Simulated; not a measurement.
System: rock-salt LaN. Method: PBE-D3(BJ) (plane waves, PAW).

Numerical settings: plane-wave cutoff 520 eV, 12×12×12 k mesh, Fermi–Dirac smearing 0.01 eV, scalar-relativistic PAW data made under PBE.

Computed at the level's own relaxed cell.

Question: Estimate the equilibrium volume per atom, bulk modulus and lattice parameter a that the calculation returns.

Answer: 
* **equilibrium volume per atom**: 18.28 Å³/atom
* **bulk modulus**: 127 GPa
* **lattice parameter a**: 5.269 Å

The run finds no gap.

Spin–orbit coupling is not included; it can open a gap where bands touch, and shift volumes and moduli.

The computed numbers hold no vibrational or temperature effects.
